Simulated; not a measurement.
System: CaBr2 (Pnnm, No. 58). Method: LDA (PAW).

Settings: plane-wave cutoff 500 eV, 6×6×10 k mesh (along the axes of the cell as run), gaussian smearing 0.02 eV, scalar-relativistic PAW data made under PBE.

Computed at the level's own relaxed cell.

Estimate the equilibrium volume per atom and band gap that the calculation returns.


- equilibrium volume per atom: 30.03 Å³/atom
- band gap: 4.27 eV (on the SCF k mesh)

Note: the volume lies 8 % below that of the published cell.

Spin–orbit coupling is not included.

Static lattice: no zero-point or thermal effects.

It cost around 90 core-seconds (rough) of CPU time.

The program is a first-principles code.
